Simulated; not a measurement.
# SnO: uniaxial strain ε_xx = −0.60 %

Base system: SnO (space group P4/nmm, No. 129; a = 3.837 Å, c = 4.759 Å; layered, stacked along the Cartesian z axis). Axes: x, y, z lie along a, b, c of the conventional cell.

One thing is altered: uniaxial strain ε_xx = −0.60 %, all other strain components held at zero; the atoms relax in the strained cell.

Level of theory: PBE-D3(BJ), no spin-orbit coupling. Γ-centred 12×12×10 mesh, Fermi–Dirac width 0.05 eV.

```tsv
quantity	base	changed	shift
volume per atom	17.52 Å³	17.41 Å³	-0.11 Å³
shortest interatomic distance	2.241 Å	2.236 Å	-0.005 Å
energy relative to the base (free energy F)	0 meV/atom	+0.2 meV/atom	+0.2 meV/atom
band gap	zero	zero	–
stress (xx, yy, zz, yz, xz, xy; compression positive) (rough)	–	(0.6, 0.5, 0.1, 0.0, 0.0, 0.0) GPa	–
```

Final structure:

```yaml
crystal:
  lattice:
    - [3.81407, 0.00000, 0.00000]
    - [0.00000, 3.83709, 0.00000]
    - [0.00000, 0.00000, 4.75881]
  atoms:
    - { symbol: Sn, position: [0.50000, 0.00000, 0.75582] }
    - { symbol: Sn, position: [0.00000, 0.50000, 0.24418] }
    - { symbol: O, position: [0.50000, 0.50000, 0.99883] }
    - { symbol: O, position: [0.00000, 0.00000, 0.00117] }
```

Cost of the whole job for the changed cell (relaxation, final SCF and bands): roughly 110 core-seconds.

Without a gap, meshes like the base's 12×12×10 leave anisotropic stresses uncertain by several tenths of a GPa, and small strain energies with them. No phonon test of stability was made. All final runs are without spin polarisation. A zero or small gap of SnO can be the functional's error rather than a property of the material.
